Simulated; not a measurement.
We consider antifluorite Na₂O, described by r²SCANh (PAW).

Numerical settings: plane-wave cutoff 520 eV, 8×8×8 k mesh, Fermi–Dirac smearing 0.01 eV, scalar-relativistic PAW data made under PBE.

Properties against volume:

```json
[
 {"V (Å³/atom)": "12.975", "P (GPa)": "3.36", "direct gap at Γ (eV)": "3.675", "smallest gap on the k mesh (eV)": "3.664"},
 {"V (Å³/atom)": "13.317", "P (GPa)": "1.68", "direct gap at Γ (eV)": "3.554", "smallest gap on the k mesh (eV)": "3.545"},
 {"V (Å³/atom)": "13.658", "P (GPa)": "0.20", "direct gap at Γ (eV)": "3.439", "smallest gap on the k mesh (eV)": "3.432"},
 {"V (Å³/atom)": "14.105", "P (GPa)": "-1.45", "direct gap at Γ (eV)": "3.298", "smallest gap on the k mesh (eV)": "3.293"},
 {"V (Å³/atom)": "14.341", "P (GPa)": "-2.22", "direct gap at Γ (eV)": "3.227", "smallest gap on the k mesh (eV)": "3.223"}
]
```

A straight line through the gaps at Γ against ln V gives a volume deformation potential dE_g(Γ)/d ln V of -4.5 eV: the gap at Γ widens under compression.
